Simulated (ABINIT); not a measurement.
Input and output of a self-consistent single point for CdGa₂Te₄ (I-4, 7 atoms in the cell) (ABINIT).

Method: LDA (PW92), PAW (JTH v2.0 LDA PAW) (plane waves; ABINIT).

The change in words: lattice scaled by 0.98. Reference geometry:
```
CELL_PARAMETERS angstrom
     -3.05920     3.05920     5.85941
      3.05920    -3.05920     5.85941
      3.05920     3.05920    -5.85941
ATOMIC_POSITIONS crystal
  Cd 0.00000 0.00000 0.00000
  Ga 0.25000 0.75000 0.50000
  Ga 0.50000 0.50000 0.00000
  Te 0.11797 0.58953 0.98194
  Te 0.41047 0.39241 0.52844
  Te 0.60759 0.13603 0.01806
  Te 0.86397 0.88203 0.47156
```

Reference input (self-consistent single point, DFT, LDA (PW92), plane waves, PAW (JTH v2.0 LDA PAW)): pseudos = [Cd.LDA_PW-JTH.xml, Ga.LDA_PW-JTH.xml, Te.LDA_PW-JTH.xml]; ecut = 20 Ha; pawecutdg = 40 Ha; pawxcdev = 0; occopt = 1; ngkpt = 3 3 3; nshiftk = 1; shiftk = 0 0 0; potentials = JTH v2.0 LDA PAW; nband = 34; kptopt = 1; nstep = 80. This run's input differs from it in these lines:

```diff
@@ -3,7 +3,7 @@
 pseudos "Cd.LDA_PW-JTH.xml, Ga.LDA_PW-JTH.xml, Te.LDA_PW-JTH.xml"
-acell 13.7639076162 13.7639076162 13.7639076162
+acell 13.4886296410 13.4886296410 13.4886296410
 rprim
-        -0.4200146327    0.4200146327    0.8044721354
-         0.4200146327   -0.4200146327    0.8044721354
-         0.4200146327    0.4200146327   -0.8044721354
+        -0.4200146160    0.4200146160    0.8044721529
+         0.4200146160   -0.4200146160    0.8044721529
+         0.4200146160    0.4200146160   -0.8044721529
 natom 7
@@ -14,8 +14,8 @@
          0.0000000000    0.0000000000    0.0000000000
-         3.0591960000    0.0000000000    2.9297050000
-        -0.0000000000    0.0000000000    5.8594100000
-         4.4465413860    1.5613524545   -1.6080564804
-         1.5613524545    1.6718506140    1.6080564804
-        -1.3873453860    1.4978435455    4.2513535196
-         1.4978435455    1.3873453860    7.4674664804
+         2.9980120000   -0.0000000000    2.8711110000
+         0.0000000000   -0.0000000000    5.7422220000
+         4.3576104420    1.5301253646   -1.5758954057
+         1.5301253646    1.6384135580    1.5758954057
+        -1.3595984420    1.4678866354    4.1663265943
+         1.4678866354    1.3595984420    7.3181174057
       Angstrom
```

Output, abridged:

```
--- !BeginCycle
solver: {iscf: 17, nstep: 80, nline: 4, wfoptalg: 10, }
tolerances: {tolvrs: 1.00E-11, }
...

     iter   Etot(hartree)      deltaE(h)  residm     nres2
 ETOT  1  -239.71178427752    -2.397E+02 1.606E-01 7.639E+00
 ETOT  2  -240.07894950259    -3.672E-01 2.310E-02 1.988E+00
 ETOT  3  -240.07326569120     5.684E-03 1.964E-03 2.684E-01
 ETOT  4  -240.07338540026    -1.197E-04 1.683E-03 3.026E-02
 ETOT  5  -240.07359249081    -2.071E-04 3.241E-04 5.725E-03
   [... 24 lines left out ...]
 ETOT 30  -240.07380067935    -5.059E-12 1.349E-07 4.651E-11
 ETOT 31  -240.07380067936    -5.429E-12 1.059E-07 1.738E-11
 ETOT 32  -240.07380067936     8.242E-13 7.624E-08 1.341E-11
 ETOT 33  -240.07380067936    -1.592E-12 5.987E-08 3.226E-12
 At SCF step   33       nres2   =  3.23E-12 < tolvrs=  1.00E-11 =>converged.

 Cartesian components of stress tensor (hartree/bohr^3)
  sigma(1 1)= -1.04310251E-04  sigma(3 2)=  0.00000000E+00
  sigma(2 2)= -1.04310251E-04  sigma(3 1)=  0.00000000E+00
  sigma(3 3)= -9.62218351E-05  sigma(2 1)=  0.00000000E+00

 ----iterations are completed or convergence reached----

 reduced coordinates (array xred) for    7 atoms
       0.000000000000      0.000000000000      0.000000000000
       0.250000000000      0.750000000000      0.500000000000
       0.500000000000      0.500000000000      0.000000000000
       0.117969999429      0.589530000364      0.981940000992
       0.410469999636      0.392410000628      0.528439999065
       0.607589999372      0.136029998437      0.018059999008
   [... lines left out ...]
 Fermi (or HOMO) energy (hartree) =  -0.13815   Average Vxc (hartree)=  -0.33867
 Fermi (or HOMO) energy (eV) =  -3.75933   Average Vxc (eV)=  -9.21555
   [... lines left out ...]
local_psp           : -2.16151488130702E+02
total_energy        : -2.40073800463783E+02
total_energy_eV     : -6.53274033914906E+03
...

-Cartesian components of stress tensor (GPa)         [Pressure=  2.9896E+00 GPa]
- sigma(1 1)= -3.06891301E+00  sigma(3 2)=  0.00000000E+00
- sigma(2 2)= -3.06891301E+00  sigma(3 1)=  0.00000000E+00
- sigma(3 3)= -2.83094365E+00  sigma(2 1)=  0.00000000E+00

 Calculation completed.
```

The run converged in 33 iterations. Against the reference run the free energy goes up by 14.5 meV/atom, the pressure goes from -0.33 to 2.99 GPa, the largest force goes from 0.240 to 0.595 eV/Å and the gap on the mesh goes from 1.115 to 1.329 eV.

The starting cell comes from a database of computed structures (which also holds hypothetical and non-ambient phases and stackings), without a prior relaxation at this level. Its lattice was rescaled by a random factor within 2.5 % of one. For this run, on top of that: lattice scaled by 0.98. Spin-orbit coupling is off.

Cost on one core of a shared machine: roughly 8 min.
